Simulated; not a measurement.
Given:

```
GaAs
1.0
    0.00000     2.83278     2.83278
    2.83278     0.00000     2.83278
    2.83278     2.83278     0.00000
As Ga
1 1
Direct
  0.75000   0.75000   0.75000
  0.00000   0.00000   0.00000
```

No spin polarisation.

Calculations: r2SCAN, scalar-relativistic without spin-orbit coupling, earlier PAW set. Γ-centred 10×10×10 mesh, Fermi–Dirac width 0.05 eV.

**Question.** Predict the electron mass and space group.

**Answer.** Electron mass: 0.051 mₑ (at Γ)
Space group: F-43m (No. 216)

The levels and masses belong to the bands next to the band gap. Effective masses come from finite differences of ±0.01 Å⁻¹. No phonon test of stability was made. The cell was made from GaSb by this change: Sb → As, and its lattice was then relaxed.
